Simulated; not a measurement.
Consider a 32-atom cell of Cd(Se,Te) started in the zinc blende structure, site fractions Se 0.625, Te 0.375, short-range order -0.24 among the nearest mixed sites (0 is random, a negative value favours unlike neighbours), space group P-4m2 at the end, an ordered arrangement that its symmetry holds. Its start:

```xyz
32
Lattice="-6.3653 6.3651 6.3653 6.3653 -6.3651 6.3653 6.3653 6.3651 -6.3653" Properties=species:S:1:pos:R:3 pbc="T T T"
Cd     6.3547     3.0416    -3.1932
Cd     6.3547     0.1409     0.0106
Cd     6.4419    -3.2409     3.2592
Cd     3.1060     6.4234    -3.1060
Cd     0.0766     0.0583    -0.0766
Cd     3.1060     3.1243    -0.0766
Cd     3.1932     0.1409     3.1721
Cd     6.4419     3.1243     3.2592
Cd     3.1932    -3.3235     6.3758
Cd     0.0766     6.4234    -0.0766
Cd    -0.0106     3.0416     3.1721
Cd     3.1932     6.5061     3.1721
Cd    -0.0106     0.1409     6.3758
Cd     3.1932     3.0416     6.3758
Cd    -3.2592     6.4234     3.2592
Cd    -3.2592     3.1243     6.2887
Te     1.5913    -1.5913     4.7740
Se     7.9566     1.5913     1.6345
Se     1.5913     4.7738    -1.5913
Se    -1.6345     1.5913     4.7740
Se     1.5913     1.5913     1.5481
Te     4.7740     4.7368     1.5913
Se     4.8171     1.5913     4.7740
Se    -4.7740     4.7738     4.7740
Te    -1.5913     4.8109     1.5913
Se     1.5913     7.9564     1.5481
Te     1.5913     4.7738     4.7740
Se     4.8171    -4.7738     4.7740
Se     1.5913     1.5913     7.9998
Te     4.7740     4.8109    -4.7740
Se     4.7308     1.5913    -1.5913
Te     4.7740    -1.6283     1.5913
```

The mixing enthalpy is taken against the end members in the zinc blende type (which need not be the stable form of CdSe), relaxed in the same cell and mesh.

Computed with PBE (plane waves to 420 eV, PAW). Spin–orbit coupling is left out; with elements this heavy it can move edges by tenths of an eV. Its k-point mesh 3×3×3, Fermi–Dirac width 0.01 eV.

```tsv
end member	weight	volume per atom (Å³)	PBE gap (eV)
CdSe	0.625	29.73	0.49
CdTe	0.375	36.26	0.58
```

**Question.** Predict the alloy's volume, bond lengths, mixing enthalpy and gap.

**Answer.** volume per atom: 32.08 Å³
Cd–Se bonds (within 1.22 times the sum of covalent radii): 2.704 Å on average, from 2.695 to 2.708 (40)
Cd–Te bonds (within 1.22 times the sum of covalent radii): 2.835 Å on average, from 2.824 to 2.844 (24)
mixing enthalpy per site of the mixed sublattice: 24 meV
departure of the mean lattice parameter from Vegard's line: under 0.15 %, inside the noise of the relaxations
PBE gap over the mesh and listed points off it: 0.38 eV
gap bowing from this cell (PBE): 0.6 eV
